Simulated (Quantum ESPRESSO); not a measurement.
Input and output of a self-consistent single point for Ba3Ti3O8 (C2/m, 14 atoms in the cell) (Quantum ESPRESSO)

Computed with PBEsol, PseudoDojo standard norm-conserving (PBESOL) pseudopotentials (plane waves; Quantum ESPRESSO).

Input as run:

```fortran
&CONTROL
   calculation = 'scf'
   prefix = 'scf'
   outdir = './tmp'
   pseudo_dir = './'
   verbosity = 'high'
   tprnfor = .true.
   tstress = .true.
/
&SYSTEM
   ibrav = 0
   nat = 14
   ntyp = 3
   ecutwfc = 85
   occupations = 'smearing'
   smearing = 'gauss'
   degauss = 0.0099958
   nspin = 2
   starting_magnetization(2) = 0.083
/
&ELECTRONS
   conv_thr = 1.0d-10
   mixing_beta = 0.4
/
ATOMIC_SPECIES
Ba   137.3270  Ba.upf
Ti    47.8670  Ti.upf
O     15.9990  O.upf
ATOMIC_POSITIONS {crystal}
Ba    0.334530000    0.334530000    0.167310000
Ba    0.665470000    0.665470000    0.832690000
Ba    0.000000000    0.000000000    0.500000000
Ti    0.317690000    0.317690000    0.684030000
Ti    0.682310000    0.682310000    0.315970000
Ti    0.000000000    0.000000000    0.000000000
O     0.335270000    0.827550000    0.172870000
O     0.664730000    0.172450000    0.827130000
O     0.172450000    0.664730000    0.827130000
O     0.827550000    0.335270000    0.172870000
O     0.500000000    0.000000000    0.500000000
O     0.000000000    0.500000000    0.500000000
O     0.833560000    0.833560000    0.161400000
O     0.166440000    0.166440000    0.838600000
K_POINTS {automatic}
4 4 3  1 1 1
CELL_PARAMETERS {angstrom}
   5.048800000    -2.844845000     0.000000000
   5.048800000     2.844845000     0.000000000
  -0.209278000     0.000000000     7.039280000
```

Output (repeated stretches shortened):

```
     Message from routine setup:
     using ibrav=0 with symmetry is DISCOURAGED, use correct ibrav instead
     G-vector sticks info
     --------------------
     sticks:   dense  smooth     PW     G-vecs:    dense   smooth      PW
     Sum        2773    2773    765               144357   144357   21129

     bravais-lattice index     =            0
     lattice parameter (alat)  =      10.9512  a.u.
     unit-cell volume          =    1364.5882 (a.u.)^3
     number of atoms/cell      =           14
     number of atomic types    =            3
     number of electrons       =       114.00
     number of Kohn-Sham states=           68
     kinetic-energy cutoff     =      85.0000  Ry
     charge density cutoff     =     340.0000  Ry
     scf convergence threshold =      1.0E-10
     mixing beta               =       0.4000
     number of iterations used =            8  plain     mixing
     Exchange-correlation= PBESOL
                           (   1   4  10   8   0   0   0)

     crystal axes: (cart. coord. in units of alat)
               a(1) = (   0.871214  -0.490903   0.000000 )
               a(2) = (   0.871214   0.490903   0.000000 )
               a(3) = (  -0.036113   0.000000   1.214689 )

     reciprocal axes: (cart. coord. in units 2 pi/alat)
               b(1) = (  0.573912 -1.018532  0.017062 )
               b(2) = (  0.573912  1.018532  0.017062 )
               b(3) = ( -0.000000  0.000000  0.823256 )

     ./Ba.upf
     Pseudo is Norm-conserving + core correction, Zval = 10.0
     Using radial grid of 1938 points,  8 beta functions with:

     ./Ti.upf
     Pseudo is Norm-conserving + core correction, Zval = 12.0
     Using radial grid of 1586 points,  6 beta functions with:

     ./O.upf
     Pseudo is Norm-conserving + core correction, Zval =  6.0
     Using radial grid of  936 points,  5 beta functions with:

     atomic species   valence    mass     pseudopotential
   [... lines left out ...]
         6        Ti     tau(   6) = (  0.0000000  0.0000000  0.0000000  )
         7        O      tau(   7) = (  0.3352700  0.8275500  0.1728700  )
         8        O      tau(   8) = (  0.6647300  0.1724500  0.8271300  )
         9        O      tau(   9) = (  0.1724500  0.6647300  0.8271300  )
        10        O      tau(  10) = (  0.8275500  0.3352700  0.1728700  )
        11        O      tau(  11) = (  0.5000000 -0.0000000  0.5000000  )
        12        O      tau(  12) = ( -0.0000000  0.5000000  0.5000000  )
        13        O      tau(  13) = (  0.8335600  0.8335600  0.1614000  )
        14        O      tau(  14) = (  0.1664400  0.1664400  0.8386000  )

     number of k points=    16  Gaussian smearing, width (Ry)=  0.0100
                       cart. coord. in units 2pi/alat
        k(    1) = (   0.1434779   0.0000000   0.1414749), wk =   0.0416667
        k(    2) = (   0.1434779   0.0000000  -0.4073624), wk =   0.0416667
        k(    3) = (   0.1434779   0.0000000  -0.1329437), wk =   0.0416667
   [... 13 lines left out ...]

     Dense  grid:   144357 G-vectors     FFT dimensions: (  72,  72,  80)

     Initial potential from superposition of free atoms

     starting charge     113.9497, renormalised to     114.0000
     Self-consistent Calculation

     iteration #  1     ecut=    85.00 Ry     beta= 0.40
     Davidson diagonalization with overlap

---- Real-time Memory Report at c_bands before calling an iterative solver
           825 MiB given to the printing process from OS
           800 MiB allocation reported by mallinfo(arena+hblkhd)
------------------
     ethr =  1.00E-02,  avg # of iterations =  3.7

     total energy              =    -787.90640248 Ry
     estimated scf accuracy    <       4.57840604 Ry

     total magnetization       =     1.21 Bohr mag/cell
     absolute magnetization    =     1.40 Bohr mag/cell

     iteration #  2     ecut=    85.00 Ry     beta= 0.40
     Davidson diagonalization with overlap

---- Real-time Memory Report at c_bands before calling an iterative solver
           912 MiB given to the printing process from OS
           901 MiB allocation reported by mallinfo(arena+hblkhd)
------------------
     ethr =  4.02E-03,  avg # of iterations =  4.4

     total energy              =    -788.78156315 Ry
   [... lines left out ...]
           981 MiB given to the printing process from OS
           971 MiB allocation reported by mallinfo(arena+hblkhd)
------------------
     ethr =  2.63E-13,  avg # of iterations =  3.7

     Magnetic moment per site  (integrated on atomic sphere of radius R)
     atom   1 (R=0.201)  charge=  6.8402  magn=  0.0169
     atom   2 (R=0.201)  charge=  6.8402  magn=  0.0169
     atom   3 (R=0.201)  charge=  6.8373  magn=  0.0296
     atom   4 (R=0.135)  charge=  8.3974  magn=  0.2481
     atom   5 (R=0.135)  charge=  8.3974  magn=  0.2481
     atom   6 (R=0.135)  charge=  8.3799  magn=  0.3452
     atom   7 (R=0.135)  charge=  5.2150  magn= -0.0171
     atom   8 (R=0.135)  charge=  5.2150  magn= -0.0171
     atom   9 (R=0.135)  charge=  5.2150  magn= -0.0171
     atom  10 (R=0.135)  charge=  5.2150  magn= -0.0171
     atom  11 (R=0.135)  charge=  5.2101  magn= -0.0064
     atom  12 (R=0.135)  charge=  5.2101  magn= -0.0064
     atom  13 (R=0.135)  charge=  5.2394  magn=  0.0017
     atom  14 (R=0.135)  charge=  5.2394  magn=  0.0017
     End of self-consistent calculation

 ------ SPIN UP ------------

          k = 0.1435 0.0000 0.1415 ( 18060 PWs)   bands (ev):

   -46.5769 -46.5726 -46.5718 -23.0710 -23.0646 -22.9804 -22.9609 -22.9601
   -22.9373 -22.9370 -22.9218 -22.9213 -15.7465 -15.6374 -15.5738  -7.3979
    -7.1338  -6.9501  -6.8420  -6.5692  -6.4894  -6.4751  -6.4379  -1.3734
    -1.3707  -1.1163  -1.0888  -1.0074  -0.8975  -0.8918  -0.8169  -0.6875
     5.1527   5.5962   5.8523   5.9755   6.3253   6.3907   6.4654   6.4811
     6.7801   6.8250   6.9406   7.0207   7.0338   7.1691   7.9384   7.9632
     8.0889   8.2018   8.2392   8.4536   8.5403   8.6715   8.8893   9.3555
    10.8390  11.4323  11.5163  11.7115  12.7134  12.8086  12.8457  13.2676
    13.3392  13.5478  13.8697  14.0012

     occupation numbers
     1.0000   1.0000   1.0000   1.0000   1.0000   1.0000   1.0000   1.0000
     1.0000   1.0000   1.0000   1.0000   1.0000   1.0000   1.0000   1.0000
     1.0000   1.0000   1.0000   1.0000   1.0000   1.0000   1.0000   1.0000
     1.0000   1.0000   1.0000   1.0000   1.0000   1.0000   1.0000   1.0000
     1.0000   1.0000   1.0000   1.0000   1.0000   1.0000   1.0000   1.0000
     1.0000   1.0000   1.0000   1.0000   1.0000   1.0000   1.0000   1.0000
     1.0000   1.0000   1.0000   1.0000   1.0000   1.0000   1.0000   1.0000
     1.0000   0.9999   0.9981   0.8059   0.0000   0.0000   0.0000   0.0000
     0.0000   0.0000   0.0000   0.0000

          k = 0.1435 0.0000-0.4074 ( 18049 PWs)   bands (ev):

   -46.5768 -46.5727 -46.5717 -23.0701 -23.0655 -22.9805 -22.9617 -22.9608
   -22.9348 -22.9347 -22.9235 -22.9231 -15.7138 -15.6804 -15.5606  -7.4267
    -7.2380  -6.9407  -6.7581  -6.5596  -6.5395  -6.4160  -6.3952  -1.5197
    -1.5102  -1.3150  -0.9544  -0.9046  -0.8954  -0.8675  -0.6889  -0.6024
     5.1125   5.6747   5.8108   6.0769   6.3416   6.5445   6.6633   6.6670
     6.7400   6.7812   6.9452   6.9497   7.1771   7.1794   7.4773   7.5815
     7.8574   8.0625   8.2321   8.5925   8.6297   8.7108   8.8484   9.4129
    10.9542  11.6945  11.8801  11.9361  12.3618  12.3930  12.4876  13.3669
    13.4189  13.6429  13.6489  14.2555

   [... lines left out ...]
     the Fermi energy is    11.7945 ev
!    total energy              =    -789.41772433 Ry
     total magnetization       =     1.86 Bohr mag/cell
     absolute magnetization    =     2.06 Bohr mag/cell
   [... lines left out ...]
     atom    2 type  1   force =     0.00032572    0.00000000    0.00321526
     atom    3 type  1   force =     0.00000000    0.00000000    0.00000000
     atom    4 type  2   force =    -0.00992819    0.00000000    0.01250135
     atom    5 type  2   force =     0.00992819    0.00000000   -0.01250135
     atom    6 type  2   force =     0.00000000    0.00000000    0.00000000
     atom    7 type  3   force =     0.00276340   -0.00179933    0.00058451
     atom    8 type  3   force =    -0.00276340    0.00179933   -0.00058451
     atom    9 type  3   force =    -0.00276340   -0.00179933   -0.00058451
     atom   10 type  3   force =     0.00276340    0.00179933    0.00058451
     atom   11 type  3   force =     0.00000000    0.00000000    0.00000000
     atom   12 type  3   force =     0.00000000    0.00000000    0.00000000
     atom   13 type  3   force =    -0.00531786    0.00000000    0.00277402
     atom   14 type  3   force =     0.00531786    0.00000000   -0.00277402

     Total force =     0.025444     Total SCF correction =     0.000026

          total   stress  (Ry/bohr**3)                   (kbar)     P=      -77.47
  -0.00051973   0.00000000  -0.00001578          -76.46        0.00       -2.32
   0.00000000  -0.00053152   0.00000000            0.00      -78.19        0.00
  -0.00001578   0.00000000  -0.00052870           -2.32        0.00      -77.77

   JOB DONE.
```

The run converged in 25 iterations.

The starting cell comes from a database of computed structures (which also holds hypothetical and non-ambient phases and stackings), without a prior relaxation at this level. The three Ti atoms were started with parallel moments; other magnetic orders were not tried, so this need not be the magnetic ground state. With a pressure of about -8 GPa the cell is away from its equilibrium volume at this level.

Cost on one core of a shared machine: roughly 40 min.
